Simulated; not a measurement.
Phonon-limited electron mobility of C (Fd-3m) in cm²/(V·s), PBEsol, finite-displacement electron-phonon coupling, linearised Boltzmann equation run with an electronic-structure code. Condition of this run: hydrostatic pressure 50 GPa (the target of the relaxation). Geometry: relaxed with this functional, without spin-orbit coupling.

| Condition | μ |
|---|---|
| 200 K | (withheld) |
| 250 K | (withheld) |
| 300 K | 1720 |
| 350 K | 1280 |
| 400 K | 970 |
| 500 K | 586 |
| 600 K | 377 |

### Question
What belongs in the gaps?

### Answer

- 200 K, μ: 3400
- 250 K, μ: 2400

### Question
What exponent p of μ ∝ T^−p fits 200 to 400 K (along x)?

### Answer
p ≈ 1.8; acoustic deformation-potential scattering alone gives 1.5.

Scattering by harmonic phonons alone: no impurities, screening or carrier-carrier scattering, bands fixed at 0 K. From a coarser fine mesh the values given move by up to 6 %. The mesh was bound by memory.
